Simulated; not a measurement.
# Predicting a run: zincblende CdS (F-43m), hydrostatic pressure (both signs)

Cell and atoms relaxed with PBEsol to each stress σ (compression positive); gaps by PBEsol with spin-orbit coupling, rigid bands (plane waves, PAW). Unloaded cell: a = b = c = 4.1184 Å, α = β = γ = 60.00°.

```csv
σ (GPa),ln(V/V₀) (%),gap (eV)
0,0,0.997
-2.00,3.54,0.925
2.00,-3.03,1.059
10.00,-12.27,1.234
```

### Question
Fit E_g = 0.997 eV + aσ + bσ² and ε = cσ + dσ² to the loaded rows by least squares.

### Answer
a = 0.0336 eV/GPa, b = -9.91e-04 eV/GPa²; c = -1.65 %/GPa, d = 0.0425 %/GPa².

### Question
One run was withheld, at σ = 5.00 GPa. Predict its gap and its ln(V/V₀), then set them beside the run.

### Answer
E_g = 0.997 + (0.0336)(5.00) + (-9.91e-04)(5.00)² = 1.140 eV and ε = (-1.65)(5.00) + (0.0425)(5.00)² = -7.19 %. The run gave 1.136 eV and -6.94 %, misses of 0.004 eV and 0.25 percentage points.

Gaps are resolved to about 0.01 eV; third decimals are kept for the arithmetic. Every relaxation keeps the zincblende phase (space group F-43m under this load), so a transition, a distortion that breaks the symmetry or fracture can't show.

CdS (F-43m) is not the form stable at room temperature and pressure; it is a metastable, high-pressure, high- or low-temperature or hypothetical form.
